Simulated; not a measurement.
## A computed series for KF: pressure series

Base system: KF in the rock salt structure (space group Fm-3m, No. 225; a = 5.3068 Å).

Cell and atoms are relaxed at each pressure.

Level of theory: plane-wave PAW DFT at the PBEsol level (unnamed code 420 eV), no spin-orbit coupling.

Computed cases, in order: pressure −2 GPa; pressure −1 GPa; 0 GPa (base); pressure 0.3 GPa; pressure 0.7 GPa; pressure 1.5 GPa; pressure 3 GPa; pressure 5 GPa; pressure 7.5 GPa; pressure 10 GPa.

Problem. Between which two neighbouring cases does the gap turn between direct and indirect?

Solution. Between pressure 5 GPa (6.77 eV, direct at Γ) and pressure 7.5 GPa (7.01 eV, indirect, X → Γ). The whole series: pressure −2 GPa: 5.80 eV, direct at Γ; pressure −1 GPa: 5.99 eV, direct at Γ; 0 GPa (base): 6.15 eV, direct at Γ; pressure 0.3 GPa: 6.20 eV, direct at Γ; pressure 0.7 GPa: 6.26 eV, direct at Γ; pressure 1.5 GPa: 6.37 eV, direct at Γ; pressure 3 GPa: 6.55 eV, direct at Γ; pressure 5 GPa: 6.77 eV, direct at Γ; pressure 7.5 GPa: 7.01 eV, indirect, X → Γ; pressure 10 GPa: 7.21 eV, indirect, X → Γ.

Load acts through the strain it causes; cell and atoms are relaxed under it. No phonon test of stability was made. No other phases were tried under pressure.
